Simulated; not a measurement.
NbAgO3 (Pm-3m), PBEsol with spin-orbit coupling, rigid bands: Condition of this run: spin-orbit coupling switched on. band gap 1.39 eV, N_c = 5.08e19 cm⁻³ and N_v = 2.30e20 cm⁻³ at 300 K, conductivity masses of 0.404 mₑ (electrons) and 1.94 mₑ (holes). Take k_BT = 0.02585 eV.

Q: Find the intrinsic carrier density and the intrinsic Fermi level.

A: n_i = √(N_c N_v) exp(−E_g/2k_BT) = 1.08e20 × exp(−26.88) = 2.3e8 cm⁻³. The level lies (k_BT/2) ln(N_v/N_c) = 20 meV from mid-gap (positive towards the conduction band). Each 0.1 eV added to the gap lowers n_i by a factor of 6.9.

Q: What thermal injection velocity √(2k_BT/πm) limits a ballistic channel?

A: 8.46e6 cm/s for electrons and 3.86e6 cm/s for holes, a ratio of √(m_h/m_e) = 2.19, for dilute carriers.

Q: What built-in voltage has an abrupt junction with N_A = 1e17 and N_D = 1e17 cm⁻³, all dopants ionised?

A: V_bi = E_g/e − (k_BT/e) ln(N_c N_v/(N_A N_D)) = 1.39 − 0.02585 × 13.97 = 1.03 V. It follows the computed gap one for one.

Rigid, parabolic bands with the computed gap; masses take one relaxation time for all states.

The cubic Pm-3m cell is the high-temperature phase of AgNbO3, held here by symmetry; at 300 K the real crystal is orthorhombic, with tilted octahedra, so its gap and masses differ.
